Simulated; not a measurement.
Cd(Se,Te): Cd8Se7Te

A 32-atom cell of Cd(Se,Te) started in the zinc blende structure, site fractions Se 0.875, Te 0.125, short-range order -0.05 among the nearest mixed sites (0 is random, a negative value favours unlike neighbours), space group Fmm2 at the end, an ordered arrangement that its symmetry holds.

The mixing enthalpy is taken against the end members in the zinc blende type (which need not be the stable form of CdSe), relaxed in the same cell and mesh.

These are PBE (plane waves to 420 eV, PAW) values and carry that method's errors. Scalar-relativistic, without spin–orbit coupling; with elements this heavy it can move edges by tenths of an eV. Its k-point mesh 3×3×3, Fermi–Dirac width 0.01 eV.

The volume per atom is 30.48 Å³ and the Cd–Se bonds is 2.689 Å on average, from 2.678 to 2.702 (56). The Cd–Te bonds is 2.830 Å on average, from 2.826 to 2.834 (8) and the mixing enthalpy per site of the mixed sublattice comes out as 9 meV. The departure of the mean lattice parameter from Vegard's line is under 0.15 %, inside the noise of the relaxations and the PBE gap over the mesh and listed points off it comes out as 0.43 eV.

```xyz
32
Lattice="-6.2469 6.2484 6.2484 6.2469 -6.2479 6.2479 6.2469 6.2479 -6.2479" Properties=species:S:1:pos:R:3 pbc="T T T"
Cd     6.2572     3.1233    -3.1083
Cd     6.1831    -0.0891    -0.0736
Cd     6.1831    -3.1976     3.0349
Cd     3.2796     6.2480    -3.1238
Cd     0.0102     0.0156    -0.0006
Cd     3.2018     3.0385     0.0857
Cd     3.1264     0.0001     3.1241
Cd     6.1831     3.1978     3.2133
Cd     3.2018    -3.0383     6.1625
Cd    -0.0638     6.3372     0.0739
Cd     0.0102     3.1248     3.1086
Cd     3.0992     6.2483     3.1243
Cd     0.0102    -0.0153     6.2488
Cd     3.0988     3.1389     6.2628
Cd    -3.1477     6.2483     3.1243
Cd    -3.1481     3.1098     6.2337
Se     1.5601    -1.5390     4.6632
Te     7.8040     1.5839     1.5403
Te     1.5571     4.6643    -1.5401
Se    -1.5125     1.5895     4.7135
Se     1.5601     1.5393     1.5849
Se     4.6842     4.7111     1.5839
Se     4.6374     1.5838     4.7077
Se    -4.6827     4.7102     4.7100
Se    -1.5627     4.7078     1.5871
Se     1.5642     7.8339     1.5863
Se     1.5642     4.6626     4.6624
Se     4.6842    -4.7108     4.6642
Se     1.5642     1.5384     7.7866
Se     4.7345     4.6586    -4.7132
Se     4.6842     1.5403    -1.5869
Se     4.6374    -1.5835     1.5404
```
